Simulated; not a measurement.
The parent structure is Ir in the fcc (Cu type) structure (space group Fm-3m, No. 225; a = 3.871 Å; relaxed with 0.1 eV smearing). Axes: x, y, z lie along the cube axes.

Structures relaxed with plane-wave PAW DFT at the PBE level (unnamed code 420 eV), no spin-orbit coupling, earlier PAW set.

Base:

Simulated powder pattern, Cu Kα, λ = 1.54184 Å (kinematic, ideal powder, no thermal factors, no anomalous dispersion; the 8 strongest lines at most, above 2 %, up to 2θ = 90°):

```
2θ (°)  I/Imax (%)    hkl
------  ----------  -----
40.35          100  (111)
46.94           49  (200)
68.56           33  (220)
82.67           40  (311)
87.23           12  (222)
```

After one change:

Simulated powder pattern, Cu Kα, λ = 1.54184 Å (kinematic, ideal powder, no thermal factors, no anomalous dispersion; the 8 strongest lines at most, above 2 %, up to 2θ = 90°):

```csv
2θ (°),I/Imax (%)
40.20,100
40.51,98
46.94,97
68.56,43
82.37,27
82.57,13
82.77,13
82.98,26
```

**Question.** Which change produced these results?
A. tensor shear ε_xz = −0.55 %
B. uniaxial strain ε_xx = −4.76 %
C. biaxial strain +1.28 %, plane normal [001], relaxed out of plane
D. tensor shear ε_yz = +0.39 %

**Answer.** A, tensor shear ε_xz = −0.55 %. Its volume per atom is 14.50 Å³ against 14.50 Å³, and its space group is Immm (No. 71).

Stability against distortions was not tested. The final runs are not spin-polarised.
